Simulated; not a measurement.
Consider the energy of one form of InSe over another. The value is E(A) − E(B), in meV per atom.

A: InSe (P6₃/mmc), 8 atoms in the cell; this is a cell whose start was taken from, or built on, an entry of a structure database, and that this text hasn't matched to a measured one, k-point mesh 12×12×2 on the run's own vectors.
```
InSe
1.0
    4.03179     0.00000     0.00000
   -2.01590     3.49163     0.00000
    0.00000     0.00000    16.76838
In Se
4 4
Direct
  0.33333   0.66667   0.33330
  0.66667   0.33333   0.66670
  0.66667   0.33333   0.83330
  0.33333   0.66667   0.16670
  0.33333   0.66667   0.58995
  0.66667   0.33333   0.41005
  0.66667   0.33333   0.08995
  0.33333   0.66667   0.91005
```

B: InSe (R3m), 4 atoms in the cell, k-point mesh 10×10×10 on the run's own vectors.
```
CELL_PARAMETERS angstrom
     -2.01932     3.49756     0.00000
     -4.03863     0.00000     0.00000
     -2.01932     1.16585     8.30260
ATOMIC_POSITIONS crystal
  Se 0.61480 0.61480 0.15559
  Se 0.82982 0.82982 0.51053
  In 0.99963 0.99963 0.00110
  In 0.11174 0.11174 0.66477
```

All numbers come from an electronic-structure code, plane waves with PAW, the program's default PAW set, cutoff 420 eV, 500 eV for r2SCAN. The structures are at rest with PBE+D3(BJ); other levels are single points on them. HSE06 runs on coarser k-point meshes, mended by the PBE difference between the two meshes. Neutral cells; Fermi-Dirac smearing of at most 0.05 eV in the solids, energies taken to zero width. The lattices are those relaxed with PBE+D3(BJ), so at other levels the solids can be strained, which adds to the spread. A dispersion term (D3(BJ), or D4 for r2SCAN) was computed beside these levels and is taken off wherever the name lacks it. Nuclei at rest; no vibrational terms. The structures are the rest points that the relaxations reached, not proven lowest. The runs are scalar-relativistic, without spin-orbit coupling.

What is the computed value (HSE06)?

-2 meV/atom for A less B, too close to call.

List the value at the remaining levels and say how far they part.


```
Functional  value (meV/atom)  less HSE06
----------  ----------------  ----------
PBE                       -1           1
PBE+D3(BJ)                 2           4
r2SCAN                    -1           1
```

The levels shown span only 4 meV/atom, too little to tell them apart.
